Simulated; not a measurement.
The parent structure is C in the diamond structure (space group Fd-3m, No. 227; a = 3.5603 Å).

All numbers come from r2SCAN, PAW, 500 eV (no SOC).

Before the change:

Gap character: indirect, Γ → a point along ⟨100⟩, 1.27 Å⁻¹ from Γ

It is then changed as follows: 0.00790 holes added to each cell, a density of 7.0×10^20 cm⁻³, with a uniform compensating background at fixed cell and a 300 K Fermi–Dirac width.

Q: What happens to the Fermi level from band edge?

A: The Fermi level relative to the doped band's edge (positive inside the band; to 0.05 eV) is +0.20 eV.

Q: What does the calculation give for the gap character after the change?

A: The gap character is still indirect, Γ → a point along ⟨100⟩, 1.27 Å⁻¹ from Γ.

Charged cell with a jellium background: band edges are those of the host's band count, and energies are not comparable with the neutral cell. No symmetry-breaking start was tried, so stability is untested.
